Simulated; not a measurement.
## beta tin: the defect H interstitial

Computed with PBE, PAW (plane waves to 420 eV). Details: 32-site cell; 5×5×3 Γ-centred k-points; start: void with 5Sn nearest; no spin–orbit coupling; not converged in cell size; the relaxation kept the symmetry of the starting site; relaxed from one start, so a lower configuration may exist.

Neighbours after relaxation, in Å: of the H atom: Sn 1.94, Sn 1.94, Sn 2.81, Sn 2.81.

Formation energies E_f are those of the neutral cell. Chemical conditions: host crystal and elements as references (Δμ(H) = 0.00 eV; H taken from its element, since no compound that bounds it was computed at this level; only phases computed here count, gases as isolated molecules at 0 K). Reference phases: H: H2 molecule in a box.

The name describes the start; the neighbours show where the atoms ended.

```
charge         moment (μB)  largest move off a lattice site (Å)  E_f, host crystal and elements as references (eV)
------  ------------------  -----------------------------------  -------------------------------------------------
0       not spin-polarised                                 0.24                                               0.90
```
